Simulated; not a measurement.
Base system: MgS in the rock salt structure (space group Fm-3m, No. 225; a = 5.155 Å).

Now apply this change: a free-standing slab of 3 layers (6 atoms, 2 a layer) is cut normal to the cubic [001] axis, with 15 Å of vacuum and the in-plane cell relaxed.

Levels (PAW): PBE-D3(BJ) (420 eV, scalar-relativistic without spin-orbit coupling); r2SCAN (500 eV, no spin-orbit coupling); HSE06 (420 eV, scalar-relativistic without spin-orbit coupling).

At the geometry relaxed with PBE-D3(BJ), these levels gave the following band gaps, in shuffled order: (a) 2.93 eV, (b) 3.60 eV, (c) 3.97 eV.

Q: Match each gap to its level.

A: (a) PBE-D3(BJ); (b) r2SCAN; (c) HSE06.

Single points use the geometry relaxed with PBE-D3(BJ). HSE06 was sampled on its mesh, a few special points and the semilocal edge points, so its gap is an upper bound. Stability against distortions was not tested. The base started in Pnma and relaxed to Fm-3m at this level.
